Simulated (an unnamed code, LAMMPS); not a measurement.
## Σ65 (001) twist, annealed from start 1, in Si (diamond structure)

Cell 31.18 × 31.18 × 29.89 Å, Si1396, 1396 atoms. Prepared with LAMMPS with modified Tersoff potential of Kumagai et al. (Si.tersoff.mod): 40 ps at 1250 K, cooling over 40 ps and minimisation with the cell free along the normal, at the potential's lattice parameter; then scaled to the PBE one. 

Calculation: PBE, support functions at accuracy medium on the grid of 420 eV (PAW; the unnamed code).

Basis: localised support functions (accuracy medium) on a full density matrix. k-points: zone centre alone; occupations: Fermi-Dirac, 0.020 eV; spin polarisation not allowed. Scalar-relativistic, no spin-orbit coupling.

Geometry partly relaxed: the largest remaining force component is 0.290 eV/Å.

```
Item                                                                                                                                   Value
--------------------------------------------------------------------------------------  ----------------------------------------------------
energy over the perfect crystal(s), per atom                                                                                     96 meV/atom
boundary energy (mean of two; the reference samples k-space alike but not identically)                                             1.10 J/m²
electronic character of the cell                                                                            no gap resolved at this smearing
coordination (neighbours within 2.817 Å)                                                           1.6 % 3-fold, 97.6 % 4-fold, 0.9 % 5-fold
Si-Si bonds, mean ± spread                                                                                                   2.382 ± 0.048 Å
bond angles, mean ± spread                                                                                                     109.3° ± 7.2°
pressure                                                                                                                           -0.69 GPa
cost of the final run                                                                   very roughly 6 core-hours, 21 SCF iterations, 30 GiB
```
